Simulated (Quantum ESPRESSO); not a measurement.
## Worked example: self-consistent single point of ZrO2 (P2_1/c, 12 atoms in the cell) in Quantum ESPRESSO

Computed with PBEsol, GBRV 1.5 ultrasoft (PBESOL) pseudopotentials (plane waves; Quantum ESPRESSO).

Input as run:

```fortran
&control
   calculation = 'scf'
   prefix = 'pwscf'
   outdir = './out'
   pseudo_dir = './'
   verbosity = 'high'
   tprnfor = .true.
   tstress = .true.
/
&system
   ibrav = -12
   celldm(1) = 9.73962955
   celldm(2) = 1.0143810912
   celldm(3) = 1.0340920569
   celldm(5) = -0.1639613825
   nat = 12
   ntyp = 2
   ecutwfc = 40
   ecutrho = 320
   occupations = 'fixed'
   nbnd = 52
/
&electrons
   conv_thr = 1.0e-11
   mixing_beta = 0.4
/
ATOMIC_SPECIES
Zr    91.2240  zr_pbesol_v1.uspp.F.UPF
O     15.9990  o_pbesol_v1.2.uspp.F.UPF
ATOMIC_POSITIONS angstrom
Zr    3.03918813    5.00774516    4.15558491
Zr    1.24093687    0.22036484    1.10198709
Zr    0.80400437    2.39369016    3.73077309
Zr    3.47612063    2.83441984    1.52679891
O    -0.38068586    0.86938241    4.43649698
O     4.66081086    4.35872759    0.82107502
O     4.22387836    3.48343741    3.44986102
O     0.05624664    1.74467259    1.80771098
O     2.81960158    1.34582008    0.11251204
O     1.46052342    3.88228992    5.14505996
O     1.89745592    3.95987508    2.51627396
O     2.38266908    1.26823492    2.74129804
K_POINTS automatic
3 3 3  1 1 1
```

Log, with long lists cut:

```
     G-vector sticks info
     --------------------
     sticks:   dense  smooth     PW     G-vecs:    dense   smooth      PW
     Sum        2451    1213    361                92427    32667    5319

     bravais-lattice index     =          -12
     lattice parameter (alat)  =       9.7396  a.u.
     unit-cell volume          =     956.0269 (a.u.)^3
     number of atoms/cell      =           12
     number of atomic types    =            2
     number of electrons       =        96.00
     number of Kohn-Sham states=           52
     kinetic-energy cutoff     =      40.0000  Ry
     charge density cutoff     =     320.0000  Ry
     scf convergence threshold =      1.0E-11
     mixing beta               =       0.4000
     number of iterations used =            8  plain     mixing
     Exchange-correlation= SLA  PW   PSX  PSC
                           (   1   4  10   8   0   0   0)

     crystal axes: (cart. coord. in units of alat)
               a(1) = (   1.000000   0.000000   0.000000 )
               a(2) = (   0.000000   1.014381   0.000000 )
               a(3) = (  -0.169551   0.000000   1.020097 )

     reciprocal axes: (cart. coord. in units 2 pi/alat)
               b(1) = (  1.000000 -0.000000  0.166211 )
               b(2) = (  0.000000  0.985823 -0.000000 )
               b(3) = (  0.000000  0.000000  0.980299 )

     ./zr_pbesol_v1.uspp.F.UPF
     Pseudo is Ultrasoft + core correction, Zval = 12.0
     Using radial grid of  887 points,  6 beta functions with:
     Q(r) pseudized with  6 coefficients,  rinner =    1.200   1.200   1.200
                                                       1.200   1.200

     ./o_pbesol_v1.2.uspp.F.UPF
     Pseudo is Ultrasoft + core correction, Zval =  6.0
     Using radial grid of  737 points,  5 beta functions with:
     Q(r) pseudized with  8 coefficients,  rinner =    0.900   0.900   0.900
   [... lines left out ...]
        12        O      tau(  12) = (  0.5507000  0.2425800  0.5214000  )

     number of k points=    10
                       cart. coord. in units 2pi/alat
        k(    1) = (   0.1666667   0.1643038   0.1910849), wk =   0.2962963
        k(    2) = (   0.1666667   0.1643038  -0.4624475), wk =   0.2962963
        k(    3) = (   0.1666667   0.1643038  -0.1356813), wk =   0.2962963
        k(    4) = (   0.1666667  -0.4929114   0.1910849), wk =   0.1481481
        k(    5) = (   0.1666667  -0.4929114  -0.4624475), wk =   0.1481481
        k(    6) = (   0.1666667  -0.4929114  -0.1356813), wk =   0.1481481
        k(    7) = (  -0.5000000   0.1643038   0.0802777), wk =   0.2962963
        k(    8) = (  -0.5000000   0.1643038  -0.5732546), wk =   0.1481481
        k(    9) = (  -0.5000000  -0.4929114   0.0802777), wk =   0.1481481
        k(   10) = (  -0.5000000  -0.4929114  -0.5732546), wk =   0.0740741

     Dense  grid:    92427 G-vectors     FFT dimensions: (  60,  60,  60)

     Smooth grid:    32667 G-vectors     FFT dimensions: (  40,  40,  48)

     Initial potential from superposition of free atoms

     starting charge      95.9921, renormalised to      96.0000

     negative rho (up, down):  2.439E-01 0.000E+00
     Self-consistent Calculation

     iteration #  1     ecut=    40.00 Ry     beta= 0.40
     Davidson diagonalization with overlap

---- Real-time Memory Report at c_bands before calling an iterative solver
           338 MiB given to the printing process from OS
            99 MiB allocation reported by mallinfo(arena+hblkhd)
------------------
     ethr =  1.00E-02,  avg # of iterations =  2.0

     negative rho (up, down):  2.496E-01 0.000E+00

     total energy              =    -655.10500371 Ry
     estimated scf accuracy    <       4.18444384 Ry

     iteration #  2     ecut=    40.00 Ry     beta= 0.40
     Davidson diagonalization with overlap

---- Real-time Memory Report at c_bands before calling an iterative solver
           395 MiB given to the printing process from OS
           133 MiB allocation reported by mallinfo(arena+hblkhd)
------------------
     ethr =  4.36E-03,  avg # of iterations =  2.9

     negative rho (up, down):  2.545E-01 0.000E+00

     total energy              =    -656.25301801 Ry
   [... lines left out ...]
     estimated scf accuracy    <       0.06679030 Ry

   [... 10 blocks of this kind left out ...]

     iteration # 14     ecut=    40.00 Ry     beta= 0.40
     Davidson diagonalization with overlap

---- Real-time Memory Report at c_bands before calling an iterative solver
           414 MiB given to the printing process from OS
           141 MiB allocation reported by mallinfo(arena+hblkhd)
------------------
     ethr =  4.25E-13,  avg # of iterations =  4.8

     negative rho (up, down):  2.603E-01 0.000E+00

     total energy              =    -656.28298300 Ry
     estimated scf accuracy    <          6.3E-10 Ry

     iteration # 15     ecut=    40.00 Ry     beta= 0.40
     Davidson diagonalization with overlap

---- Real-time Memory Report at c_bands before calling an iterative solver
           416 MiB given to the printing process from OS
           141 MiB allocation reported by mallinfo(arena+hblkhd)
------------------
     ethr =  4.25E-13,  avg # of iterations =  3.0

     negative rho (up, down):  2.603E-01 0.000E+00
     End of self-consistent calculation

          k = 0.1667 0.1643 0.1911 (  4080 PWs)   bands (ev):

   -37.0429 -37.0044 -36.9938 -36.9845 -15.6316 -15.5899 -15.5819 -15.3834
   -15.3150 -15.2111 -15.1607 -15.1312 -15.0898 -15.0666 -15.0287 -14.9784
    -6.7517  -6.0010  -5.8787  -5.8002  -5.3780  -5.3222  -5.2775  -5.0855
     5.5121   5.7894   5.8375   6.0289   6.2959   6.4663   6.9902   7.1698
     7.3625   7.4823   7.5802   7.9731   8.1259   8.4073   8.6275   8.7216
     8.9576   9.0796   9.3744   9.4473   9.5210   9.6761   9.7379  10.1959
    14.3231  14.6893  14.7857  15.2641

     occupation numbers
     1.0000   1.0000   1.0000   1.0000   1.0000   1.0000   1.0000   1.0000
     1.0000   1.0000   1.0000   1.0000   1.0000   1.0000   1.0000   1.0000
     1.0000   1.0000   1.0000   1.0000   1.0000   1.0000   1.0000   1.0000
     1.0000   1.0000   1.0000   1.0000   1.0000   1.0000   1.0000   1.0000
     1.0000   1.0000   1.0000   1.0000   1.0000   1.0000   1.0000   1.0000
     1.0000   1.0000   1.0000   1.0000   1.0000   1.0000   1.0000   1.0000
     0.0000   0.0000   0.0000   0.0000

          k = 0.1667 0.1643-0.4624 (  4096 PWs)   bands (ev):

   -37.0267 -37.0152 -36.9976 -36.9860 -15.6050 -15.5577 -15.4411 -15.4378
   -15.4078 -15.3587 -15.1389 -15.1008 -15.0636 -15.0356 -15.0250 -15.0155
    -6.3399  -6.1758  -5.9526  -5.8711  -5.4322  -5.3309  -5.2726  -5.1322
     5.8540   5.9989   6.1695   6.2876   6.4882   6.6665   6.8172   7.1736
     7.2015   7.2256   7.5867   7.8637   8.0850   8.2430   8.2963   8.5757
     8.7773   8.9385   9.1298   9.4347   9.5281   9.6679   9.7088   9.9738
    14.3585  14.5943  14.8588  15.0081

     occupation numbers
     1.0000   1.0000   1.0000   1.0000   1.0000   1.0000   1.0000   1.0000
     1.0000   1.0000   1.0000   1.0000   1.0000   1.0000   1.0000   1.0000
     1.0000   1.0000   1.0000   1.0000   1.0000   1.0000   1.0000   1.0000
     1.0000   1.0000   1.0000   1.0000   1.0000   1.0000   1.0000   1.0000
     1.0000   1.0000   1.0000   1.0000   1.0000   1.0000   1.0000   1.0000
     1.0000   1.0000   1.0000   1.0000   1.0000   1.0000   1.0000   1.0000
   [... lines left out ...]
     highest occupied, lowest unoccupied level (ev):    10.1959   14.0806
!    total energy              =    -656.28298300 Ry
   [... lines left out ...]

     Forces acting on atoms (cartesian axes, Ry/au):

     atom    1 type  1   force =    -0.00165160   -0.00257460    0.00056850
     atom    2 type  1   force =     0.00165160    0.00257460   -0.00056850
     atom    3 type  1   force =     0.00165160   -0.00257460   -0.00056850
     atom    4 type  1   force =    -0.00165160    0.00257460    0.00056850
     atom    5 type  2   force =    -0.00034695   -0.00030020    0.00106223
     atom    6 type  2   force =     0.00034695    0.00030020   -0.00106223
     atom    7 type  2   force =     0.00034695   -0.00030020   -0.00106223
     atom    8 type  2   force =    -0.00034695    0.00030020    0.00106223
     atom    9 type  2   force =    -0.00157630    0.00003697    0.00034156
     atom   10 type  2   force =     0.00157630   -0.00003697   -0.00034156
     atom   11 type  2   force =     0.00157630    0.00003697   -0.00034156
     atom   12 type  2   force =    -0.00157630   -0.00003697    0.00034156

     Total force =     0.007381     Total SCF correction =     0.000001

     negative rho (up, down):  2.603E-01 0.000E+00
          total   stress  (Ry/bohr**3)                   (kbar)     P=      -31.49
  -0.00021024   0.00000000  -0.00002352          -30.93        0.00       -3.46
   0.00000000  -0.00021098   0.00000000            0.00      -31.04        0.00
  -0.00002352   0.00000000  -0.00022092           -3.46        0.00      -32.50

   JOB DONE.
```

The run converged in 15 iterations.

The starting cell comes from a database of computed structures (which also holds hypothetical and non-ambient phases and stackings), without a prior relaxation at this level. With a pressure of about -3 GPa the cell is away from its equilibrium volume at this level. The shifted mesh does not hold Γ, so a gap read on it misses any band edge there.

Cost on one core of a shared machine: roughly 70 s.
